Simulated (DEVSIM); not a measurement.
System: TiN/SiO2/p-Si capacitor, at 300 K.

Layer 1 from the left is SiO2, thickness (nm) 4.20. Layer 2 from the left is Si, thickness (nm) 440, Na (cm⁻³) 1.7e18.

Metal gate on the left, work function 4.7 eV. Fixed charge at the semiconductor interface 0 cm⁻² (in units of +e); interface traps 1e12 cm⁻² eV⁻¹, uniform in energy, neutral level at 0.5 of the gap above the valence band.

This is a model device: material constants are rounded textbook-type values typed into the input, and sizes, dopings and lifetimes were drawn at random. Values at 300 K.

SiO2: gap (eV) 9, affinity (eV) 0.9, permittivity 3.9. Si: gap (eV) 1.124, affinity (eV) 4.05, permittivity 11.7, Nc (cm⁻³) 2.86e19, Nv (cm⁻³) 3.1e19.

Simulated with DEVSIM: 1D Poisson equation in equilibrium, Boltzmann statistics, complete ionisation; no quantum confinement or tunnelling. Metal contacts follow the ideal Schottky-Mott rule: no Fermi-level pinning, no interface dipoles.

Task: What does the simulation give for the flat-band voltage, the minimum of the low-frequency capacitance?

Result: flat-band voltage -0.49 V; minimum of the low-frequency capacitance 0.339 μF/cm².
